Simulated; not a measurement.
A structure of wurtzite SiC, (10-10) cell, strained to SiC +3.0% (SiC held in this type, which need not be the stable form; held in plane at the lattice of SiC strained by +3 %) off equilibrium:

```
CELL_PARAMETERS angstrom
      3.18469     0.00000     0.00000
      0.00000     5.22645     0.00000
      0.00000     0.00000     5.24289
ATOMIC_POSITIONS crystal
  Si 0.00000 0.00000 0.00000
  C  0.00000 0.37600 0.00000
  Si 0.50000 0.50000 0.16667
  C  0.50000 0.87600 0.16667
  Si 0.50000 0.00000 0.50000
  C  0.50000 0.37600 0.50000
  Si 0.00000 0.50000 0.66667
  C  0.00000 0.87600 0.66667
```

These are PBE (plane waves to 420 eV, PAW) values and carry that method's errors. Scalar-relativistic, without spin–orbit coupling. Its k-point mesh 10×6×6, Fermi–Dirac width 0.01 eV.

Q: What forces act on the atoms (eV/Å, in the order given), and what is the pressure?

A: 
```
atom     Fx      Fy      Fz
----  -----  ------  ------
Si1   0.000   0.180   0.364
C2    0.000  -0.180   0.442
Si3   0.000   0.180  -0.364
C4    0.000  -0.180  -0.442
Si5   0.000   0.180   0.364
C6    0.000  -0.180   0.442
Si7   0.000   0.180  -0.364
C8    0.000  -0.180  -0.442
```

Pressure: -6.90 GPa.
